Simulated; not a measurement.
Structures of equal composition on the (510) surface of germanium: 2 pairs of surface atoms bonded, Cl on a paired Ge at depth 0.0 Å, H on the other 5 dangling bonds; 2 pairs of surface atoms bonded, Cl on a paired Ge at depth 0.6 Å, H on the other 5 dangling bonds; 2 pairs of surface atoms bonded, Cl on a one-bond Ge at depth 1.1 Å, H on the other 5 dangling bonds. The slabs share one bottom face, and each structure is named by its start. These are constructed structures in small cells; real faces may alloy, dewet or reconstruct in larger ones, and not all known structures of the face are among them. Slabs of about 14 Å with all that they carry, Fermi-Dirac smearing of 0.025 eV. Bottom of the slabs: built like the top, H on every dangling bond, free. Relaxed from the named starts with such symmetry as they have, on meshes of like density; energies extrapolated to zero smearing; no spin-orbit coupling, no U. Spin-polarised runs, if any, are marked in brackets, and their order is one that fits the cell; the others ran without spin. Where a second, spin-polarised start was run, the lower counts.

All values below come from PBE (plane waves to 420 eV, PAW).

Q: Put the candidates in order of energy per 1x1 cell, lowest first, for PBE.

A: 2 pairs of surface atoms bonded, Cl on a one-bond Ge at depth 1.1 Å, H on the other 5 dangling bonds (0.000 eV), 2 pairs of surface atoms bonded, Cl on a paired Ge at depth 0.6 Å, H on the other 5 dangling bonds (0.014 eV), 2 pairs of surface atoms bonded, Cl on a paired Ge at depth 0.0 Å, H on the other 5 dangling bonds (0.027 eV)
